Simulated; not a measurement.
A structure of (V,Cr)2AlC alloy cell Al2CrV3C2 (211 MAX phase start) off equilibrium:

```xyz
16
Lattice="2.9083 0.0000 0.0000 0.0000 5.0358 0.0000 0.0000 0.0000 12.8694" Properties=species:S:1:pos:R:3 pbc="T T T"
V      2.9083     1.6808     1.0766
V      1.4541     4.1977     1.0722
Cr     1.4541     0.8310    11.7884
V      0.0000     3.3639    11.7339
Cr     1.4541     0.8310     7.5157
V      0.0000     3.3639     7.5702
V      2.9083     1.6808     5.3581
V      1.4541     4.1977     5.3625
Al     2.9083     1.6514     9.6520
Al     1.4541     4.2173     9.6520
Al     1.4541     0.8375     3.2173
Al     0.0000     3.3601     3.2174
C      0.0000     0.0145    -0.0362
C      1.4541     2.5042    -0.0478
C      0.0000     0.0145     6.4709
C      1.4541     2.5042     6.4825
```

Level of theory: PBE (plane waves to 420 eV, PAW). Scalar-relativistic, without spin–orbit coupling; the runs are not spin-polarised. Its k-point mesh 10×6×3, Fermi–Dirac width 0.05 eV.

### Question
What forces act on the atoms (eV/Å, in the order given), and what is the pressure?

### Answer
```tsv
atom	Fx	Fy	Fz
V1	0.000	0.056	-0.112
V2	0.000	-0.112	0.012
Cr3	0.000	0.110	-0.098
V4	0.000	-0.095	0.110
Cr5	0.000	0.110	0.098
V6	0.000	-0.095	-0.110
V7	0.000	0.056	0.112
V8	0.000	-0.112	-0.012
Al9	0.000	-0.225	0.000
Al10	0.000	0.261	0.000
Al11	0.000	0.003	0.000
Al12	0.000	0.009	0.000
C13	0.000	-0.209	-0.083
C14	0.000	0.227	0.189
C15	0.000	-0.209	0.083
C16	0.000	0.227	-0.189
```

Pressure: -0.02 GPa.
